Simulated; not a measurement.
Start of a relaxation of (MgS)7/(LaN)7 rock salt (110) superlattice on MgS:

```yaml
crystal:
  lattice:
    - [3.69817, 0.00000, 0.00000]
    - [0.00000, 5.23000, 0.00000]
    - [0.00000, 0.00000, 26.26583]
  atoms:
    - { symbol: Mg, position: [0.00000, 0.00000, 0.00000] }
    - { symbol: S, position: [0.00000, 0.50000, 0.00000] }
    - { symbol: Mg, position: [0.50000, 0.50000, 0.07040] }
    - { symbol: S, position: [0.50000, 0.00000, 0.07040] }
    - { symbol: Mg, position: [0.00000, 0.00000, 0.14080] }
    - { symbol: S, position: [0.00000, 0.50000, 0.14080] }
    - { symbol: Mg, position: [0.50000, 0.50000, 0.21120] }
    - { symbol: S, position: [0.50000, 0.00000, 0.21120] }
    - { symbol: Mg, position: [0.00000, 0.00000, 0.28160] }
    - { symbol: S, position: [0.00000, 0.50000, 0.28160] }
    - { symbol: Mg, position: [0.50000, 0.50000, 0.35199] }
    - { symbol: S, position: [0.50000, 0.00000, 0.35199] }
    - { symbol: Mg, position: [0.00000, 0.00000, 0.42239] }
    - { symbol: S, position: [0.00000, 0.50000, 0.42239] }
    - { symbol: La, position: [0.50000, 0.50000, 0.49382] }
    - { symbol: N, position: [0.50000, 0.00000, 0.49382] }
    - { symbol: La, position: [0.00000, 0.00000, 0.56628] }
    - { symbol: N, position: [0.00000, 0.50000, 0.56628] }
    - { symbol: La, position: [0.50000, 0.50000, 0.63874] }
    - { symbol: N, position: [0.50000, 0.00000, 0.63874] }
    - { symbol: La, position: [0.00000, 0.00000, 0.71120] }
    - { symbol: N, position: [0.00000, 0.50000, 0.71120] }
    - { symbol: La, position: [0.50000, 0.50000, 0.78365] }
    - { symbol: N, position: [0.50000, 0.00000, 0.78365] }
    - { symbol: La, position: [0.00000, 0.00000, 0.85611] }
    - { symbol: N, position: [0.00000, 0.50000, 0.85611] }
    - { symbol: La, position: [0.50000, 0.50000, 0.92857] }
    - { symbol: N, position: [0.50000, 0.00000, 0.92857] }
```

These are PBE (plane waves to 420 eV, PAW) values and carry that method's errors. No spin–orbit coupling. Its k-point mesh 8×6×1, Fermi–Dirac width 0.01 eV.

Held fixed: cell quantities a, b, angles; free forces relaxed under 0.02 eV/Å.

**Question.** What does it relax into, and how much energy is released?

**Answer.** The energy falls by 1.227 eV, and the end has space group Pmmm, which the start had and the run cannot lower.

```yaml
crystal:
  lattice:
    - [3.69817, 0.00000, 0.00000]
    - [0.00000, 5.23000, 0.00000]
    - [0.00000, 0.00000, 26.32155]
  atoms:
    - { symbol: Mg, position: [0.00000, 0.00000, 0.99016] }
    - { symbol: S, position: [0.00000, 0.50000, 0.00706] }
    - { symbol: Mg, position: [0.50000, 0.50000, 0.07467] }
    - { symbol: S, position: [0.50000, 0.00000, 0.06755] }
    - { symbol: Mg, position: [0.00000, 0.00000, 0.13891] }
    - { symbol: S, position: [0.00000, 0.50000, 0.14218] }
    - { symbol: Mg, position: [0.50000, 0.50000, 0.21120] }
    - { symbol: S, position: [0.50000, 0.00000, 0.21120] }
    - { symbol: Mg, position: [0.00000, 0.00000, 0.28348] }
    - { symbol: S, position: [0.00000, 0.50000, 0.28022] }
    - { symbol: Mg, position: [0.50000, 0.50000, 0.34772] }
    - { symbol: S, position: [0.50000, 0.00000, 0.35484] }
    - { symbol: Mg, position: [0.00000, 0.00000, 0.43224] }
    - { symbol: S, position: [0.00000, 0.50000, 0.41533] }
    - { symbol: La, position: [0.50000, 0.50000, 0.49771] }
    - { symbol: N, position: [0.50000, 0.00000, 0.49832] }
    - { symbol: La, position: [0.00000, 0.00000, 0.56503] }
    - { symbol: N, position: [0.00000, 0.50000, 0.56468] }
    - { symbol: La, position: [0.50000, 0.50000, 0.63972] }
    - { symbol: N, position: [0.50000, 0.00000, 0.64021] }
    - { symbol: La, position: [0.00000, 0.00000, 0.71120] }
    - { symbol: N, position: [0.00000, 0.50000, 0.71120] }
    - { symbol: La, position: [0.50000, 0.50000, 0.78268] }
    - { symbol: N, position: [0.50000, 0.00000, 0.78219] }
    - { symbol: La, position: [0.00000, 0.00000, 0.85736] }
    - { symbol: N, position: [0.00000, 0.50000, 0.85771] }
    - { symbol: La, position: [0.50000, 0.50000, 0.92469] }
    - { symbol: N, position: [0.50000, 0.00000, 0.92407] }
```
